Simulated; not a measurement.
**What biaxial strain +0.50 %, plane normal [001], relaxed out of plane does to TlBr**

Consider TlBr in the CsCl type structure (space group Pm-3m, No. 221; a = 4.0532 Å). Axes: x, y, z lie along the cube axes.

Now apply this change: tensile biaxial strain of 0.50 % in the plane normal to [001], as in epitaxy on a mismatched substrate; the out-of-plane cell vector and the atoms relax.

The values are results of PBE (PAW, no SOC), not measurements. k-mesh 8×8×8 (Γ-centred); smearing 0.05 eV (Fermi–Dirac).

| quantity | base | changed | shift |
|---|---|---|---|
| space group | Pm-3m (No. 221) | P4/mmm (No. 123) | – |
| shortest interatomic distance | 3.510 Å | 3.518 Å | +0.008 Å |
| energy relative to the base (free energy F) | 0 meV/atom | +0.2 meV/atom | +0.2 meV/atom |
| pressure (mean of the normal stresses, compression positive) | -0.01 GPa | -0.13 GPa | -0.127 GPa |
| band gap | 1.99 eV | 1.97 eV | -0.02 eV |
| gap character | – | indirect, X → Z | – |
| smallest direct gap | 1.99 eV | 1.99 eV | 0.00 eV |
| electron mass | 0.18 mₑ along k, 0.24 mₑ across (at X) | 0.18 mₑ along k, 0.24 mₑ across (at X) | – |
| valley order (the lowest conduction-band minima on the path, energy above the VBM, named in the base's zone) | X along ⟨100⟩ 1.99 eV; R along ⟨111⟩ 2.35 eV | X along [001] 1.97 eV; X along [010] 2.02 eV; R along [111] 2.33 eV | – |
| out-of-plane strain | – | -0.34 % | – |

Final structure (turned so that z lies along the plane normal):

```
CELL_PARAMETERS angstrom
      4.07348     0.00000     0.00000
      0.00000     4.07348     0.00000
      0.00000     0.00000     4.03945
ATOMIC_POSITIONS crystal
  Tl 0.00000 0.00000 0.00000
  Br 0.50000 0.50000 0.50000
```

Cost of the whole job for the changed cell (relaxation, final SCF and bands): around 30 core-seconds (rough).

Spin-orbit coupling, missing from the scalar runs, can matter with Tl. Effective masses come from finite differences of ±0.01 Å⁻¹. Along k means along the line from Γ to the band edge. No phonon test of stability was made. Labels are those of the standard path for the cell's own space group.
